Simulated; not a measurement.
Start from Lu in the hcp (Mg type) structure (space group P6_3/mmc, No. 194; a = 3.4432 Å, c = 5.3669 Å; relaxed with 0.1 eV smearing). Axes: x lies along a and z along c of the hexagonal cell.

The values are results of PBEsol, no spin-orbit coupling, not measurements.

Now apply this change: the cell is scaled by 1.0300 in all directions, atoms relaxed at fixed cell.

Predict the stress tensor and what it implies for the stiffness.

Stress of the strained cell less that of the base (GPa, compression positive):
```
   -3.8     0.0     0.0
    0.0    -3.8     0.0
    0.0     0.0    -3.7
```

Then B = −ΔP/(ΔV/V₀) with ΔV/V₀ = 0.0927 gives secant stiffness values (nonlinear terms included at this strain): B (at held cell shape, above the free-shape value) ≈ 41 GPa.

As a check, the harmonic strain energy −½ V₀ Δσ:ε is 29 meV/atom; the computed energy rise is 32 meV/atom.

Whether these cells are dynamically stable was not tested.
